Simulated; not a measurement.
ZnTe under load (space group F-43m), r2SCAN with spin-orbit coupling, rigid bands. Condition of this run: hydrostatic pressure -2 GPa (the target of the relaxation). Band gap 1.30 eV, N_c = 8.31e17 cm⁻³ and N_v = 1.78e19 cm⁻³ at 300 K, conductivity masses of 0.108 mₑ (electrons) and 0.515 mₑ (holes). Take k_BT = 0.02585 eV.

**Question.** What thermal injection velocity √(2k_BT/πm) limits a ballistic channel?

**Answer.** 1.64e7 cm/s for electrons and 7.50e6 cm/s for holes, a ratio of √(m_h/m_e) = 2.18, for dilute carriers.

**Question.** Find the intrinsic carrier density and the intrinsic Fermi level.

**Answer.** n_i = √(N_c N_v) exp(−E_g/2k_BT) = 3.85e18 × exp(−25.14) = 4.6e7 cm⁻³. The level lies (k_BT/2) ln(N_v/N_c) = 40 meV from mid-gap (positive towards the conduction band). Each 0.1 eV added to the gap lowers n_i by a factor of 6.9.

Rigid bands with the computed gap; masses take one relaxation time for all states.
